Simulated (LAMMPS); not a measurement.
Symmetric tilt boundaries about [1-10] in Si (diamond structure) at 0 K, each the lowest of many starting structures.

Level of theory: classical force field (static), pair style tersoff, file SiCGe.tersoff (SiCGe.tersoff-Si(D)-Ge), run in LAMMPS.

```csv
rotation (°),energy,Σ,excess volume,plane
38.9,1.07 J/m²,___,0.22 Å,(114)
70.5,0.966 J/m²,3,___,(112)
130,___,11,0.13 Å,(332)
```

### Question
What belongs in the gaps?

### Answer

- 70.5, excess volume: 0.25 Å
- 38.9, Σ: 9
- 130, energy: 0.849 J/m²

Caution: for some boundaries under three starts reached the lowest energy, so a lower structure may have been missed.
